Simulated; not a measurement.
**Ge2Sb2Te5, pressure series**

Start from Ge2Sb2Te5 in the Petrov stacking (space group P-3m1, No. 164; a = 4.2342 Å, c = 17.4364 Å). Its layers run Te-Sb-Te-Ge-Te-Te-Ge-Te-Sb, with Ge next to the Te–Te gap. This is not the Kooi–De Hosson stacking, with Sb next to the gap, that calculations usually find lowest in energy.

Cell and atoms are relaxed at each pressure.

Calculations: PBE-D3(BJ) (PAW, no SOC), earlier PAW set.

```csv
case,density,c/a ratio,shortest interatomic distance
base,6.30 g/cm³,4.118,5.352 bohr
pressure −1 GPa,6.16 g/cm³,4.153,5.367 bohr
pressure 0.3 GPa,___,4.114,5.347 bohr
pressure 0.7 GPa,6.38 g/cm³,4.108,5.339 bohr
pressure 1.5 GPa,6.71 g/cm³,4.040,5.288 bohr
pressure 3 GPa,6.91 g/cm³,4.029,5.256 bohr
pressure 5 GPa,___,4.043,5.217 bohr
pressure 7.5 GPa,7.40 g/cm³,___,5.172 bohr
pressure 10 GPa,7.63 g/cm³,4.141,___
```

Some entries are withheld; estimate them.


- pressure 0.3 GPa, density: 6.33 g/cm³
- pressure 5 GPa, density: 7.14 g/cm³
- pressure 7.5 GPa, c/a ratio: 4.088
- pressure 10 GPa, shortest interatomic distance: 5.133 bohr

Load acts through the strain it causes; cell and atoms are relaxed under it. Whether these cells are dynamically stable was not tested. No other phases were tried under pressure. All final runs are without spin polarisation. The D3 term's C6 switches between coordination references near this geometry, which can add small steps to energies.
